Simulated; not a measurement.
# O on the (100) surface of silicon (p(2x2) alternately buckled dimers; a constructed slab, bottom: monofluoride dimers), one in a cell of 60 Å², started at the site 'bridge Si-Si (span 3.9 Å)'

Calculation: r2SCAN, at the PBE geometry and the start's symmetry (plane waves to 500 eV, PAW).

Set-up: 37 atoms, 11.1 Å thick at the start with caps and adatoms under the adsorbate (thin: gaps and levels are the slab's own); mesh 3x3x1; 0.01 eV smearing; dipole correction on; single point; no symmetry held, on the structure that PBE left; spin-polarised, no spin-orbit, no U, no dispersion correction. The starting moment vanished. The program's check for a lower electronic state was not made. At the end it is bonded to 2 Si. In PBE it is, or lies within 0.03 eV of, the lowest of the starts that converged; the order may differ at this level.

```
Property                                                                                                                                                                         Result
----------------------------------------------------------------------------------------------------------------------  ---------------------------------------------------------------
energy of the end state, in which the adsorbate broke or entered a bond of the host, against ½ O2(g) at the same level                                                         -3.62 eV
change of the step from the bottom to the top vacuum level, against the clean slab                                                                                             0.067 eV
height of the binding atom over the mean of the host atoms within 0.3 Å of the top one                                                                                         -0.272 Å
magnetic moment of the cell                                                                                                                                                     0.00 μB
note                                                                                                                    in the relaxation the adsorbate left its starting site by 1.2 Å
```

A negative adsorption energy means that the adsorbate is more stable on the surface than in its reference.
